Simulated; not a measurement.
**C on the As site + 1 H (zinc-blende GaAs host)**

The numbers are results of PBE, PAW (plane waves to 420 eV), not measurements. Details: 64-site cell; 2×2×2 shifted k-points; start: the As site; H antibonding at the neighbour; the functional leaves the host a gap of only 0.16 eV; not converged in cell size.

Neighbours after relaxation, in Å: of the C atom: Ga 2.01, Ga 2.08, Ga 2.08, Ga 2.09, H 3.34; of the H atom: As 1.55, Ga 1.97.

The name describes the start; the neighbours show where the atoms ended.

```csv
charge,moment (μB),largest move off a lattice site (Å)
0,not spin-polarised,0.72
```

Not the lowest form: the same atoms on another site or from another start ended lower, by 0.92 eV at charge 0.
